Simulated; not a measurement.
# (Al,Ga)N alloys, zinc blende start, 64-atom cells

Cells and atoms relaxed. Order is of the mixed sites (0 random, negative unlike neighbours favoured); cells of high symmetry are ordered arrangements. Enthalpies are against end members in the zinc blende type. AlN and GaN need not be stable in the zinc blende type, so that mixing against the stable forms can cost more.

The numbers are results of PBE (plane waves to 420 eV, PAW), not measurements. No spin–orbit coupling; PBE gaps are too small against experiment.

| site fractions | space group | order in the first shell | volume (Å³/atom) | mixing enthalpy (meV a site of the first mixed sublattice) | PBE gap (eV) |
|---|---|---|---|---|---|
| (1) Al 0.500, Ga 0.500 | P1 | 0.00 | 11.20 | 5 | 2.62 |
| (2) Al 0.500, Ga 0.500 | Cm | +0.17 | 11.20 | 7 | 2.60 |
| (3) Al 0.500, Ga 0.500 | P1 | -0.23 | 11.20 | 2 | 2.68 |
| (4) Al 0.500, Ga 0.500 | P1 | -0.02 | 11.20 | 5 | 2.62 |
| (5) Al 0.750, Ga 0.250 | P1 | +0.06 | 10.93 | 4 | 3.23 |
| (6) Al 0.875, Ga 0.125 | P1 | -0.10 | 10.80 | 1 | 3.33 |
